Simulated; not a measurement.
Checking a run of the unnamed code on Sr₂RuN₃ (C2/c, 24 atoms in the cell). The aim is a self-consistent single point with DFT, LDA (PW92), plane waves, default PAW files made with PBE.

Input:

Unnamed-code input:
```yaml
crystal:
  lattice:
    - [2.779225, -5.631490, 0.000000]
    - [2.779225, 5.631490, 0.000000]
    - [-0.931516, 0.000000, 12.511722]
  atoms:
    - { symbol: Sr, position: [0.423080, 0.019160, 0.856810] }
    - { symbol: Sr, position: [0.576920, 0.980840, 0.143190] }
    - { symbol: Sr, position: [0.980840, 0.576920, 0.643190] }
    - { symbol: Sr, position: [0.019160, 0.423080, 0.356810] }
    - { symbol: Sr, position: [0.655790, 0.870110, 0.574230] }
    - { symbol: Sr, position: [0.344210, 0.129890, 0.425770] }
    - { symbol: Sr, position: [0.129890, 0.344210, 0.925770] }
    - { symbol: Sr, position: [0.870110, 0.655790, 0.074230] }
    - { symbol: Ru, position: [0.276650, 0.269730, 0.668670] }
    - { symbol: Ru, position: [0.723350, 0.730270, 0.331330] }
    - { symbol: Ru, position: [0.730270, 0.723350, 0.831330] }
    - { symbol: Ru, position: [0.269730, 0.276650, 0.168670] }
    - { symbol: N, position: [0.392670, 0.607330, 0.750000] }
    - { symbol: N, position: [0.607330, 0.392670, 0.250000] }
    - { symbol: N, position: [0.465980, 0.137980, 0.631520] }
    - { symbol: N, position: [0.534020, 0.862020, 0.368480] }
    - { symbol: N, position: [0.862020, 0.534020, 0.868480] }
    - { symbol: N, position: [0.137980, 0.465980, 0.131520] }
    - { symbol: N, position: [0.343880, 0.155020, 0.044230] }
    - { symbol: N, position: [0.656120, 0.844980, 0.955770] }
    - { symbol: N, position: [0.844980, 0.656120, 0.455770] }
    - { symbol: N, position: [0.155020, 0.343880, 0.544230] }
    - { symbol: N, position: [0.001350, 0.998650, 0.750000] }
    - { symbol: N, position: [0.998650, 0.001350, 0.250000] }
kpoints:
  mp_grid:
    grid: [5, 5, 2]
hamiltonian:
  xc: lda
  pseudopotentials:
    kind: paw
scf:
  occupations:
    method: methfessel_paxton
    width: 0.272
  convergence:
    dr2_threshold: 1.0e-02 eV
output:
  forces: true
  eigenvalues: true
  stress: true
```

Output, abridged:

```
WARN basis.ecutwfc = 420 eV, the default
WARN scf.convergence.dr2_threshold = 1e-2 eV is looser than this run's default, which is 1e-7 eV or tighter …
   [... lines left out ...]
Crystal: 24 atoms, lattice volume = 391.646 Å³
Basis set: ecut = 420 eV, 7673 PW (Γ)
Bands: 126, of which v1, the nominal top of the filled ones, is band 102 counted from 1 (101 counted from 0)
Symmetry: 4 space group operations
Space group: C2/c (ITA 15), of the structure as read, at distance tolerance 7.3e-5 Å
k-points: 18 of 50
PAW frozen core: Sr, regenerated for the run's functional, and the local potential with it
PAW frozen core: Ru, regenerated for the run's functional, and the local potential with it
PAW frozen core: N, regenerated for the run's functional, and the local potential with it
Initial density: superposition of atomic densities (neutral atoms: chi_scale 0, normalization atom), corrected by the library's trained network
Initial wavefunctions: pseudopotential atomic-orbital guess
Eigensolver: davidson
Functional: x = slater, c = lda
SCF iter   1: F=—  HF=-55086.738452 eV  |F-HF|=—  |Δ(HF+E_count)|=         —  Δρ=1.47e-2  dr2=7.47e-1  ethr=1.77e-3  ⟨swp⟩=8.1  Hψ=10197  notcnv=0
all-band conjugate gradients solve this SCF's bands
preconditioner: auto → Kerker (q_TF=auto, 2.447 Å⁻¹)
SCF iter   2: F=—  HF=-55086.588904 eV  |F-HF|=—  |Δ(HF+E_count)|=   1.50e-1  S|Δr|=    0.00e0  Δρ=6.61e-3  dr2=1.90e-1  ethr=3.66e-4  ⟨swp⟩=2.1  Hψ=3357  notcnv=0
SCF iter   3: F=—  HF=-55086.543496 eV  |F-HF|=—  |Δ(HF+E_count)|=   4.54e-2  S|Δr|=    0.00e0  Δρ=1.37e-3  dr2=1.22e-2  ethr=9.31e-5  ⟨swp⟩=2.0  Hψ=2821  notcnv=0
SCF iter   4: F=-55086.539687 eV  HF=-55086.540713 eV  |F-HF|=1.03e-3  |Δ(HF+E_count)|=   2.78e-3  S|Δr|=    0.00e0  Δρ=3.66e-4  dr2=1.60e-3  ethr=4.90e-6  ⟨swp⟩=10.3  Hψ=13751  notcnv=0
solved again in the potential of the output density, not every published eigenvalue holds within its bar: 1526 eigenvalues moved, the lowest at band 0 …
SCF 1 converged in 4 iterations: F = -55086.539687 eV  dr2 = 1.60e-3
Stability not checked (fill_not_monotonic)
Free energy (F): -55086.539687 eV
Internal energy: -55086.552590 eV  (E = F + TS)
E sigma→0 (E₀):  -55086.542912 eV
Entropy (-TS):   0.012903 eV (0.538 meV/atom)
Fermi energy:    10.709863 eV
--- Forces (eV/Å), atoms counted from 1 ---
  atom   1  Sr    -0.00298332    -0.02385106     0.02966451
  atom   2  Sr     0.00298332     0.02385106    -0.02966451
  atom   3  Sr     0.00298332    -0.02385106    -0.02966451
   [... lines left out ...]
  atom  24  N     -0.00000000     0.08506234     0.00000000
--- Stress (GPa, compression-positive) ---
       -8.654880      -0.000000       0.365017
       -0.000000     -10.392200      -0.000000
        0.365104      -0.000000      -9.672301
  P = ⅓ Tr σ = -9.5731 GPa (-95.731 kbar)
  The stress holds the Pulay correction. Without it, at fixed plane waves, as pw.x and ABINIT print it: P = -9.9412 GPa
```

Problem. Is anything amiss in this input, and did it matter?

Solution. The free energy and pressure can be used, but the small forces can't be trusted. The input holds a convergence threshold that is too loose, which can do harm: a loop that stops early leaves an energy error of second order in the density error, but errors of first order in forces and stress. Here it shows in the small forces: the z component on atom 1 (Sr) is 0.030 eV/Å, against 0.017 eV/Å with the sound input. The rest held up well. The run converged in 4 iterations, and against the sound input the free energy stays essentially unchanged (within 1 meV/atom), the pressure hardly changes (-9.56 to -9.57 GPa) and the largest force hardly changes (0.858 to 0.851 eV/Å).

An input that runs soundly differs in these lines (not the only fix; some lines may just follow from the change or write a value another way):
```diff
-  convergence:
-    dr2_threshold: 1.0e-02 eV
```

With that input, the run converged in 9 iterations: free energy E − TS (on the zero of these files) -55086.5404 eV; Fermi level (on the code's own zero) 10.71 eV; pressure -9.56 GPa; largest force (vector length) 0.858 eV/Å (DFT, LDA (PW92), plane waves, default PAW files made with PBE).

On the sound input: the starting cell comes from a database of computed structures (which also holds hypothetical and non-ambient phases and stackings), without a prior relaxation at this level. Spin polarisation is off. With a pressure of about -10 GPa the cell is away from its equilibrium volume at this level. The unnamed code's pressure includes its estimate of the finite-basis (Pulay) stress.
